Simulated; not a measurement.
MgTe: response to strain

Take MgTe in the wurtzite structure (space group P6_3mc, No. 186; a = 4.5089 Å, c = 7.3377 Å) as the base. Axes: x lies along a and z along c of the hexagonal cell.

The strain is applied along z with the other cell strains held at zero, and any free atomic positions relax.

The values are results of LDA, without spin-orbit coupling, not measurements.

Notes on the quantities. energy relative to the base: free energy F.

| uniaxial strain ε_zz (%) | energy relative to the base (meV/atom) |
|---|---|
| 0 | 0.0 |
| 0.6 | 0.2 |
| 1.2 | 0.9 |
| 1.8 | 1.9 |
| 2.4 | ? |
| 3 | 5.4 |

Q: Fit ΔE = Aε² + Bε³ (ε in %) to the rows shown and predict the withheld row.

A: Least squares on the printed values gives A = 0.588 and B = 0.0038 meV/atom (largest residual 0.0 meV/atom); this predicts 3.4 meV/atom, and the run gives 3.4 meV/atom, in agreement. The energies are rounded too coarsely to fix B or even its sign; the quadratic term carries the prediction.

No phonon test of stability was made.
